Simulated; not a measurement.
A relaxed cell of amorphous silicon (Si72) (2.27 g/cm³) is scaled in volume and its atoms relax again. These are PBE, scalar-relativistic without spin-orbit coupling (plane waves to 420 eV, PAW) values and carry that method's errors. Sampling: one k-point at (1/4, 1/4, 1/4); Fermi-Dirac width 0.05 eV; no spin polarisation.

It comes from a melt-quench run on a machine-learned potential (CHGNet), relaxed afterwards by DFT. The hot cell started wider than the set density and was brought back towards it in steps. It is the lowest in DFT energy of 2 quenches. It is a model cell: composition and starting density were chosen by hand, and all elements were melted together. No dispersion term was used. A short ab initio anneal came between quench and relaxation. Its density started from a set value of 2.27 and ended at 2.27 g/cm³. The quench (nominally 230 K/ps over its main leg) was far faster than any real one, so the model tends to hold more defects than a real film. A cell of this size samples the disorder only roughly. The volume was held where the preparation left it and the shape relaxed, at a PBE pressure of -0.4 GPa (tension). On a 2×2×2 Γ-centred mesh force components of up to 0.19 eV/Å stay, since the relaxation ran on one k-point at (1/4, 1/4, 1/4).

Neighbours within Si-Si 2.72 Å count as bonded.

Unscaled, the mean coordination (metal atoms count anions alone where O, N, F or Cl are present) is Si 4.06.

Problem. The volume is changed by -9 % and, separately, by +6 %. Give density, energy change, pressure and coordination after each scaling.

Solution. 
```
volume change  density (g/cm3)  energy change (meV/atom)  pressure (GPa)  coordination Si
-------------  ---------------  ------------------------  --------------  ---------------
-9 %                      2.49                       +14             6.1             4.08
+6 %                      2.14                       +16            -3.5             4.06
```

At -9 % the energy rises much less than the pressures imply for a purely elastic squeeze: the network rearranged into a lower-lying structure as its atoms relaxed. That row is therefore no measure of the elastic energy of the starting network.
